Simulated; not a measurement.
Na3Sb: response to strain

Take Na₃Sb (space group P6_3/mmc, No. 194; a = 5.312 Å, c = 9.453 Å) as the base. Axes: x lies along a and z along c of the hexagonal cell.

Strains are applied to the cell and any free atomic positions relax; under biaxial strain the out-of-plane vector relaxes too.

Calculations: PBEsol, PAW, 420 eV (no spin-orbit coupling).

| biaxial strain, plane normal [001], relaxed out of plane (%) | out-of-plane strain (%) |
|---|---|
| -3 | 0.65 |
| -2.25 | 0.47 |
| -1.5 | ? |
| -0.75 | 0.14 |
| 0 | 0.00 |

Question: Fit ε⊥ = −νε + γε² (strains in %) to the rows shown and predict the withheld row.

Answer: Least squares on the printed values gives ν = 0.18 (the biaxial Poisson response) and γ = 0.012 (largest residual 0.00 %); this predicts 0.30 %, and the run gives 0.30 %, in agreement.

No phonon test of stability was made.
